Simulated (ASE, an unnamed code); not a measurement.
One thermal frame of CoSi2 (fluorite type), cell Co32Si64, begun in the crystal structure [in the CHGNet run: it stayed crystalline; mean temperature 1454 K (target 1470 K); density 4.67 g/cm³, volume +6 % from the start crystal's], 1470 K, computed in the unnamed code (plane waves, PAW) at several levels on the same positions and k-sampling (one point, (1/4, 1/4, 1/4)); no spin polarisation or spin-orbit coupling.

The frame comes from MD with CHGNet (ASE). The base level is PBE (cutoff 420 eV), whose static pressure on this k-sampling is 1.5 GPa. On the run's last frame a denser k-mesh moved the forces by 0.030 eV/Å rms, the static pressure by 0.05 GPa and the free energy by 2 meV/atom, which is about how far such values are converged. CHGNet's forces on these frames are only 0.71 times the DFT ones, so the atoms are displaced more than DFT's own dynamics would at this temperature. That check is the base level's. Differences between levels on one k-sampling err less than the absolute values. Cutoffs of the other levels: 500 eV for r2SCAN, the files' default (420 eV for most) otherwise. Volume per atom 13.64 Å³.

```
level   static pressure less the base's (GPa)  rms force change from the base (eV/Å)                           cost
------  -------------------------------------  -------------------------------------  -----------------------------
PBE                                         0                                      0                         (base)
r2SCAN                                   -4.2                                   0.07  around 4 core-minutes (rough)
```

The unnamed code is a program for electronic structure.
